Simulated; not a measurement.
**Generalised stacking-fault line: Ti (hcp), prismatic {10-10} plane, cut in the gap of 1.70 Å, slip along 1/3<11-20>**

The numbers are results of PBE (plane waves to 420 eV, PAW), not measurements.

One fault in a tilted periodic cell of 12 layers (15.274 Å high, held); atoms relax along the normal alone, which with the held height raises the peaks somewhat. Slip vector 2.939 Å long. k-points: Γ-centred 14×9×3 mesh; occupations: Fermi-Dirac, 0.10 eV; spin polarisation not allowed. No spin-orbit coupling.

```json
[
 {"fraction of slip": "0.000", "γ (mJ/m²)": "0"},
 {"fraction of slip": "0.083", "γ (mJ/m²)": "42"},
 {"fraction of slip": "0.167", "γ (mJ/m²)": "127"},
 {"fraction of slip": "0.250", "γ (mJ/m²)": "223"},
 {"fraction of slip": "0.333", "γ (mJ/m²)": "285"},
 {"fraction of slip": "0.417", "γ (mJ/m²)": "283"},
 {"fraction of slip": "0.500", "γ (mJ/m²)": "265"},
 {"fraction of slip": "0.583", "γ (mJ/m²)": "283"},
 {"fraction of slip": "0.667", "γ (mJ/m²)": "285"},
 {"fraction of slip": "0.750", "γ (mJ/m²)": "223"},
 {"fraction of slip": "0.833", "γ (mJ/m²)": "127"},
 {"fraction of slip": "0.917", "γ (mJ/m²)": "41"}
]
```

- highest fault energy on the line = 285 mJ/m² at 0.33 of the slip
- first maximum (unstable fault energy) = 285 mJ/m² at 0.33
- inner minima (faults that can rest on this line) = 265 mJ/m² at 0.50
- steepest rise (ideal shear stress of rigid slip, from neighbouring points) = 3.9 GPa
- pressure of the held cell at the peak = -0.02 GPa
